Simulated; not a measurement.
For LaBr₃ (P6₃/m, No. 176), PBEsol (plane waves, PAW) gives:

- equilibrium lattice constant a = 7.923 Å
- lattice parameter c = 4.451 Å
- bulk modulus B0 = 30.0 GPa

Question: What does r²SCAN+rVV10 (plane waves, PAW) give for the same quantities?

Answer: 
- lattice constant a: 7.964 Å (grows by 0.5 %)
- lattice parameter c: 4.509 Å (increases by 1.3 %)
- bulk modulus: 31.7 GPa (increases by 5.7 %)

Changes are worked out from the printed values.

Unless a cell is named, each level is at its own relaxed cell (PBEsol 30.25, r²SCAN+rVV10 30.96 Å³/atom).

The program's density-functional and Hartree–Fock values are scalar-relativistic unless marked +SOC, with PAW data made under PBE.
